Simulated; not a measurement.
# YN, response to strain

The parent structure is YN in the rock salt structure (space group Fm-3m, No. 225; a = 4.906 Å). Axes: x, y, z lie along the cube axes.

Strains are applied to the cell and any free atomic positions relax.

All numbers come from PBE, PAW, 420 eV (spin-orbit coupling left out).

Task: Only one of these has no band gap. Which?
(A) uniaxial strain ε_zz = +2.50 %
(B) uniaxial strain ε_zz = +1.50 %
(C) uniaxial strain ε_zz = −3.00 %
(D) uniaxial strain ε_zz = +0.50 %
(E) uniaxial strain ε_zz = +2.00 %

Result: C, uniaxial strain ε_zz = −3.00 %. Computed: uniaxial strain ε_zz = +2.50 %: 0.20 eV; uniaxial strain ε_zz = +1.50 %: 0.20 eV; uniaxial strain ε_zz = −3.00 %: zero; uniaxial strain ε_zz = +2.00 %: 0.20 eV; uniaxial strain ε_zz = +0.50 %: 0.21 eV

The mesh was chosen for an insulator and is coarse for the gapless case. Stability against distortions was not tested. All final runs are without spin polarisation. A zero or small gap of YN can be the functional's error rather than a property of the material.
